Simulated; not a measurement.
Lattice constant a of insulating or semiconducting compounds of the fluorite structure type: LDA against PBE

unnamed code (plane waves, PAW); cells keep the symmetry of their structure type. The program is a plane-wave DFT code; potentials: the later of its two PAW sets. Static lattice, each level relaxed to under 0.1 GPa.

Here x stands for PBE a and y for LDA less PBE.

| solid | PBE a (Å) | LDA less PBE (Å) |
|---|---|---|
| HfO2 | 5.098 | ? |
| CdF2 | 5.481 | -0.184 |
| CaF2 | 5.511 | -0.185 |
| PbF2 | 6.001 | -0.189 |
| BaF2 | 6.246 | -0.202 |
| SrCl2 | 7.041 | -0.241 |

Q: Using a straight line, estimate the missing y at x = 5.098 from the other rows, showing the fit.

A: With u = x - 6.1, the rows have u = -0.6190, -0.5890, -0.0990, 0.1460, 0.9410. Means: u -0.044000, y -0.2002. About the means, the sum of products is -0.058745 and the sum of squares of u is 1.6370; the slope is their ratio. Least squares gives y = -0.2018 - 0.03589·u. Residuals (row less fit): -0.0044, -0.0043, 0.0092, 0.0050, -0.0054; standard error 0.0077 (degrees of freedom: 3). The slope is -0.0359 with a standard error of 0.0060. At the withheld row, u = -1.0020, so y = -0.2018 - 0.03589 × (-1.0020) = -0.1658 Å. The calculation gives -0.097 Å, 0.0688 Å above the prediction (47.8 % of the range of y in the table). The row lies outside the fitted rows, so this is an extrapolation. From the scatter of the fitted rows alone, a prediction at this place has a standard error of 0.0102 Å, so the miss is 6.7 times that.

HfO2 is here the high-temperature cubic form, which is unstable at 0 K; the monoclinic form is the stable one. PbF2 is here the β form. The rows are a random draw from the solids of this series computed here; series whose standard error about the line passes 12 to 30 % of the range of y, or with no trend, aren't shown in this form.
